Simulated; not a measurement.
Consider this model of liquid or glassy (it is in mid-quench) C64. The frame is taken from the quench, at a set temperature of 2025 K (mean kinetic temperature of the ramp that ends there 3061 K), run with the CHGNet potential and a short-range wall. The volume is set by the preparation, not predicted. It is a model cell: composition and starting density were chosen by hand, and all elements were melted together. Levels lie close to the Fermi energy in this frame, and no moments were tried. The stretch lasted under a few ps.

```xyz
64
Lattice="8.7939 0.0000 0.0000 0.0000 8.7939 0.0000 0.0000 0.0000 8.7939" Properties=species:S:1:pos:R:3 pbc="T T T"
C      6.9952     2.3049     7.3457
C      6.7245     7.3456     6.7790
C      8.3228     6.0325     5.6123
C      5.7680     1.4245     8.2495
C      5.8773     2.3443     5.1058
C      3.1829     6.2953     4.4252
C      8.3833     8.3503     4.9116
C      8.5916     2.6612     2.9722
C      7.2716     3.5740     2.9575
C      4.9527     4.3570     4.1061
C      4.6480     1.6188     4.8619
C      3.1334     2.7373     1.1138
C      4.2967     3.4405     6.4466
C      2.2135     2.4206     2.0570
C      0.9274     3.2569     2.4331
C      7.0899     1.4901     5.0257
C      6.4620     5.9014     7.3715
C      5.5185     2.2972     0.3484
C      6.7699     3.1360     8.7478
C      7.0669     5.5118     0.0663
C      2.9063     7.3856     3.2410
C      6.8883     4.5650     1.9978
C      3.3451     5.4469     5.7714
C      6.1964     3.4744     3.9746
C      3.9492     2.0022     6.1088
C      7.6305     7.3200     5.7157
C      5.8088     8.7754     8.3459
C      3.8404     1.2324     3.3791
C      2.6904     5.0407     6.9491
C      7.8347     1.4743     6.6173
C      3.1703     3.7195     0.1151
C      2.0980     5.6013     8.1654
C      4.8238     5.9852     2.5470
C      7.1514     4.3926     0.7384
C      0.6488     7.6832     4.2650
C      0.9516     4.6826     2.5501
C      4.7150     8.3355     1.6872
C      8.4031     5.8074     8.5939
C      8.1341     4.7454     6.1244
C      5.5140     7.7254     0.6780
C      2.5130     4.8704     0.5011
C      0.7586     5.8074     8.1592
C      4.3344     0.9316     1.9687
C      2.5471     1.3494     3.0493
C      6.0800     5.8349     2.1078
C      4.3117     5.3202     3.4915
C      4.3473     2.3031     1.3796
C      2.6134     1.7580     5.6548
C      1.6748     5.1782     1.4787
C      7.0564     8.3927     7.4837
C      3.9970     7.1988     2.3317
C      1.5710     1.2767     6.4169
C      6.3520     6.6632     0.9465
C      0.5351     6.3160     4.4373
C      7.7081     0.6166     4.1205
C      4.3432     4.4288     5.4580
C      0.9575     5.2083     3.9076
C      0.0982     1.3740     3.5382
C      6.8517     4.5174     6.6483
C      0.2238     1.1041     6.2699
C      1.6712     8.2153     3.3104
C      5.9267     3.4446     6.5357
C      1.3354     0.6698     3.2450
C      3.3468     4.0044     7.5533
```

Calculation: PBE, scalar-relativistic without spin-orbit coupling (plane waves to 420 eV, PAW). Sampling: one k-point at (1/4, 1/4, 1/4); Fermi-Dirac width 0.1 eV; no spin polarisation. One k-point is coarse where levels lie close to the Fermi energy, as here: forces can move by some tenths of an eV/Å on a denser mesh.

Question: What static pressure (without the ions' kinetic part) does the frame have on this sampling and cutoff?

Answer: 3.06 GPa

Question: Which atoms bear the largest forces, and how large is the r.m.s. force component?

Answer: C20 (13.25 eV/Å along [-0.09, 0.90, -0.44]), C34 (9.26 eV/Å along [-0.10, -0.94, -0.33]), C47 (9.19 eV/Å along [0.71, -0.64, -0.29]), C61 (8.44 eV/Å along [-0.18, -0.85, 0.49]), C1 (8.30 eV/Å along [-0.72, 0.20, 0.66]), C18 (8.24 eV/Å along [0.00, 0.85, 0.52]), C4 (8.11 eV/Å along [0.27, -0.83, -0.49]), C5 (7.75 eV/Å along [0.79, 0.29, -0.54]). The r.m.s. component is 3.09 eV/Å.
